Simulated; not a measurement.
Troubleshooting the program: a failed run on Os (P-1, 2 atoms in the cell). The aim is a self-consistent single point with DFT, PBEsol, plane waves, PAW files made with PBE.

Cell that was meant: a = 2.7461 Å, b = 2.7461 Å, c = 4.3263 Å, α = 90.00°, β = 90.00°, γ = 120.00°.

Part of the input:

Input:
```yaml
    paw: { folder: ./paw }
    kind: paw
scf:
  self_checks: low
output:
  forces: true
  eigenvalues: true
```

Log, with long lists cut:

```
Error: YAML parse error: `scf.occupations.method` is required: fixed only where the cell keeps a band gap throughout the run, explicit beside scf.occupations.values (under evaluate: without them), else a smearing such as fermi_dirac (scf.occupations.width is optional; its entry in the input reference gives the default)
```

### Question
Read the log: what does the program object to, and what is the fix?

### Answer
The fault is no occupation method given. This program has no default for the filling of the bands. To fix it, state the occupation method. The program stopped before any SCF iteration.

The sound input it was made from differs as follows (other fixes are possible):
```diff
+  occupations:
+    method: fermi_dirac
+    width: 0.0073 Ry
```

With that input, the run converged in 7 iterations: free energy E − TS (on the zero of these files) -22504.6583 eV; Fermi level (on the code's own zero) 25.55 eV; pressure -6.61 GPa; largest force (vector length) 0.467 eV/Å (DFT, PBEsol, plane waves, PAW files made with PBE).

On the sound input: the starting cell comes from a database of computed structures (which also holds hypothetical and non-ambient phases and stackings), without a prior relaxation at this level. Its atoms were displaced at random from the sites of space group no. 194. Spin-orbit coupling is off. Spin polarisation is off. With a pressure of about -7 GPa the cell is away from its equilibrium volume at this level. The program's pressure includes its estimate of the finite-basis (Pulay) stress.
